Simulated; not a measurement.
The starting structures come from a database of crystals and need not be the phases stable at ambient conditions.

 Where the default PAW files enter, the runs use the earlier of the program's two default sets.

# Evanescent states of ZnCl$_{2}$ (I-42d, not sure to be the ambient phase, 6 atoms a cell, 25.8 Å³ an atom) along the normal of (110)

Method: PBEsol (plane waves, PAW).

The gap is the functional's own. No spin-orbit coupling. Mid-gap values are interpolated on the energy grid.

Energies count from the valence-band top; κ is the least over a 6×6 mesh across the current.

```
E (eV)  κ (1/Å)  where
------  -------  -----
0.10      0.181      Γ
0.28      0.222      Γ
0.47      0.258      Γ
0.67      0.283      Γ
0.85      0.303      Γ
1.04      0.317      Γ
1.24      0.328      Γ
1.43      0.335      Γ
1.61      0.339      Γ
1.80      0.341      Γ
2.00      0.340      Γ
2.19      0.337      Γ
2.38      0.331      Γ
2.56      0.322      Γ
2.75      0.310      Γ
2.94      0.295      Γ
3.13      0.276      Γ
3.33      0.251      Γ
3.52      0.220      Γ
3.71      0.176      Γ
3.90      0.107      Γ
```

Question: How thick must the barrier be to attenuate the transmission by 10^8 when the electrodes' Fermi level lies at 3.13 eV, and what attenuation does that film give at 0.85 eV?

Answer: d = 8 ln 10 / (2 × 0.276) = 33.4 Å. At 0.85 eV it gives 8 × 0.303/0.276 = 8.8 decades.
